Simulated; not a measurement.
The reference is CdO in the rock salt structure (space group Fm-3m, No. 225; a = 4.7676 Å).

Structures relaxed with PBE, no spin-orbit coupling.

Base:

Simulated powder pattern, Cu Kα, λ = 1.54184 Å (kinematic, ideal powder, no thermal factors, no anomalous dispersion; the 8 strongest lines at most, above 2 %, up to 2θ = 90°):

```
2θ (°)  I/Imax (%)    hkl
------  ----------  -----
32.53          100  (111)
37.74           90  (200)
54.43           58  (220)
64.86           41  (311)
68.13           19  (222)
80.60          8.5  (400)
89.63           18  (331)
```

After one change:

Simulated powder pattern, Cu Kα, λ = 1.54184 Å (kinematic, ideal powder, no thermal factors, no anomalous dispersion; the 8 strongest lines at most, above 2 %, up to 2θ = 90°):

```json
[
 {"2θ (°)": "33.29", "I/Imax (%)": "100"},
 {"2θ (°)": "38.63", "I/Imax (%)": "89"},
 {"2θ (°)": "55.78", "I/Imax (%)": "57"},
 {"2θ (°)": "66.53", "I/Imax (%)": "41"},
 {"2θ (°)": "69.91", "I/Imax (%)": "18"},
 {"2θ (°)": "82.83", "I/Imax (%)": "8.4"}
]
```

What was done to the base?
A) pressure 5 GPa
B) pressure −2 GPa
C) pressure 10 GPa
D) pressure 7.5 GPa

C, pressure 10 GPa. Its volume per atom is 12.66 Å³ against 13.55 Å³, and its space group is Fm-3m (No. 225).

A case with no gap was solved on a k-mesh chosen for an insulator, which is coarse for it. Load acts through the strain it causes; cell and atoms are relaxed under it. Stability against distortions to lower symmetry was not tested. Competing phases were not computed. All final runs are without spin polarisation.
